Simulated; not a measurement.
**A hop of interstitial Li in KBr (Fm-3m), charge state +1**

System: interstitial Li in KBr (Fm-3m) (charge state +1). These are PBE, PAW (plane waves to 420 eV) values and carry that method's errors.

Cell of 64 host sites held at the relaxed PBE lattice; the Γ point alone; Fermi-Dirac width 0.01 eV, spin-restricted; finite-size errors left in. Energies are static. The charge state is imposed; whether it is stable for some Fermi level was not computed. Sites that were not tried may lie lower.

Barriers: single points on a 2×2×2 k-point mesh shifted by half a step at the bands' geometries.

| Route | Start site over the lowest site run (eV) | Hop (Å) | Forward barrier (eV) | Backward barrier (eV) | Neighbours at the start | Neighbours at the saddle | Saddle order | Forward, on the band's own sampling (eV) |
|---|---|---|---|---|---|---|---|---|
| several atoms move together, Li the farthest | 0.00 | 3.34 | 0.79 | 0.79 | 3 Br at 2.54, Br at 2.56; 4 K at 3.28 Å | 2 Br at 2.30 Å | not checked, on a symmetry element | 0.79 |

Paths come from CI-NEB runs.  A band can be held on a symmetry element, so unchecked saddle points there may be too high.
